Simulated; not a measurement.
Structure of wurtzite BeO, Cu on a O site (periodic cell): The frame is taken from a snapshot of dynamics held at 200 K (mean kinetic temperature of the stretch 209 K), run with the CHGNet potential and a short-range wall. The name is that of the starting crystal, which the dynamics can distort; the cell is held at a set size, which can lie a per cent or two off the relaxed lattice, and any defect was built in by hand and is neutral. The stretch lasted under a few ps.

```xyz
96
Lattice="8.1460 0.0000 0.0000 0.0000 9.4062 0.0000 0.0000 0.0000 8.8205" Properties=species:S:1:pos:R:3 pbc="T T T"
Be     1.3326     0.8136     2.0639
Be     0.0284     1.5630     4.4551
O      1.3266     0.7021     3.8000
O      8.1289     1.5121     1.6901
Be     0.0098     3.1861     2.2193
Be     1.4313     3.9227     4.2960
O      0.0371     3.1014     3.8547
O      1.3775     3.9515     1.6329
Be     1.0163     0.6049     6.6987
Be     8.0956     1.5440     0.0085
O      1.2802     0.7198     8.2449
O      8.0615     1.5195     6.0632
Be     8.1091     3.1635     6.6558
Be     1.3503     3.9320     8.7946
O      8.1325     3.1914     8.2679
O      1.3009     4.0344     6.0408
Be     1.3340     5.5022     2.1583
Be     0.0032     6.2661     4.3718
O      1.3781     5.4586     3.7825
O      8.1427     6.2672     1.6221
Be     0.0677     7.8314     2.1706
Be     1.3392     8.5400     4.3801
O      8.1409     7.7969     3.8011
O      1.3952     8.6013     1.7089
Be     1.3314     5.5761     6.5825
Be     0.0131     6.3098     8.8059
O      1.3414     5.5302     8.2424
O      8.0745     6.2556     6.0687
Be     8.0388     7.8133     6.6106
Be     1.3387     8.5108     8.8144
O      8.0765     7.8592     8.3251
O      1.2602     8.4963     6.1350
Be     4.1205     0.7975     2.1851
Be     2.6249     1.5755     3.9989
O      4.0749     0.8471     3.7871
O      2.7243     1.5333     1.6455
Be     2.7379     3.2083     2.1098
Be     4.1091     3.8625     4.4290
O      2.7219     3.1652     3.8119
O      4.1752     3.9291     1.6257
Be     4.2886     0.6563     6.7109
Be     2.6584     1.5254     8.7573
O      4.1212     0.7372     8.3420
Cu     2.6214     1.6569     6.0663
Be     2.7170     3.5818     6.7177
Be     4.1621     3.9608     0.0898
O      2.7310     3.2257     8.3598
O      4.1025     3.9184     6.1047
Be     4.0831     5.4949     2.1224
Be     2.7143     6.2628     4.3688
O      4.0287     5.4350     3.9341
O      2.7238     6.2778     1.6362
Be     2.7715     7.9523     2.2313
Be     4.1165     8.7099     4.3493
O      2.7211     7.8569     3.8501
O      4.1797     8.6929     1.7233
Be     4.1506     5.4890     6.6200
Be     2.7246     6.2920     8.7262
O      4.0600     5.5471     8.3198
O      2.7048     6.2559     6.0262
Be     2.7064     7.7815     6.6597
Be     4.0907     8.5344     0.0348
O      2.6311     7.8505     8.2554
O      4.1766     8.5711     6.0231
Be     6.8295     0.7167     2.2710
Be     5.4388     1.5300     4.4055
O      6.7865     0.7504     3.8985
O      5.4618     1.4980     1.6915
Be     5.5085     3.1612     2.2269
Be     6.8128     3.8913     4.4440
O      5.4133     3.0585     3.8718
O      6.8184     3.9024     1.6311
Be     6.8270     0.7697     6.6738
Be     5.4354     1.5869     0.1886
O      6.7687     0.8184     8.2738
O      5.4834     1.5232     6.0630
Be     5.4269     3.0790     6.5435
Be     6.7603     3.9253     8.7890
O      5.4012     3.0645     8.2748
O      6.8101     3.8594     6.0749
Be     6.8140     5.5669     2.2749
Be     5.4538     6.1976     4.3563
O      6.7935     5.4564     3.8961
O      5.4589     6.2992     1.7352
Be     5.5341     7.8182     2.1827
Be     6.6976     8.6194     4.4316
O      5.4852     7.8146     3.8630
O      6.8494     8.6073     1.6838
Be     6.7864     5.4666     6.5766
Be     5.5002     6.2544     0.0066
O      6.8026     5.4436     8.2485
O      5.4292     6.2454     6.0816
Be     5.4653     7.8468     6.6184
Be     6.7924     8.6639     0.0699
O      5.4756     7.8526     8.2460
O      6.8144     8.7035     6.1021
```

Level of theory: PBE, scalar-relativistic without spin-orbit coupling (plane waves to 420 eV, PAW). Sampling: a 2×2×2 Γ-centred mesh; Fermi-Dirac width 0.01 eV; collinear spin, started from moments on atoms next to the defect (it ended at a net 1.0 μB; no other start was tried, so the spin state can be metastable).

Task: What static pressure (without the ions' kinetic part) does the frame have on this sampling and cutoff?

Result: 4.75 GPa

Task: Which atoms bear the largest forces, and how large is the r.m.s. force component?

Result: Be74 (3.05 eV/Å along [-0.11, -0.16, -0.98]), O56 (2.33 eV/Å along [-0.36, -0.84, -0.41]), Be46 (2.13 eV/Å along [-0.34, -0.31, -0.89]), O63 (2.07 eV/Å along [0.92, -0.33, 0.22]), O96 (2.02 eV/Å along [-0.32, -0.92, -0.22]), O68 (1.97 eV/Å along [0.33, 0.68, 0.65]), Be45 (1.91 eV/Å along [-0.41, -0.85, 0.34]), O11 (1.84 eV/Å along [-0.15, 0.14, 0.98]). The r.m.s. component is 0.69 eV/Å.
